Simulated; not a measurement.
## HfO2, pressure series

The parent structure is HfO2 in the fluorite structure (space group Fm-3m, No. 225; a = 5.0010 Å).

Cell and atoms are relaxed at each pressure.

Calculations: LDA, no SOC.

```csv
pressure (GPa),band gap (eV)
-2,3.65
0,3.66
0.9,?
2.1,3.68
4.5,3.70
9,3.73
15,3.77
```

Question: Fit E_g = E₀ + αP + βP² to the rows shown and predict the withheld row.

Answer: Least squares on the printed values gives E₀ = 3.66 eV, α = 7.86 meV/GPa, β = -0.051 meV/GPa² (largest residual 0.00 eV); this predicts 3.67 eV, and the run gives 3.67 eV, in agreement. Gaps rounded to 0.01 eV barely fix β, so its value is only a rough guide to the curvature.

With Hf present, leaving out spin-orbit coupling can change the band edges. Load acts through the strain it causes; cell and atoms are relaxed under it. No phonon test of stability was made. No other phases were tried under pressure. This is not the structure that HfO2 has at room temperature and ambient pressure.
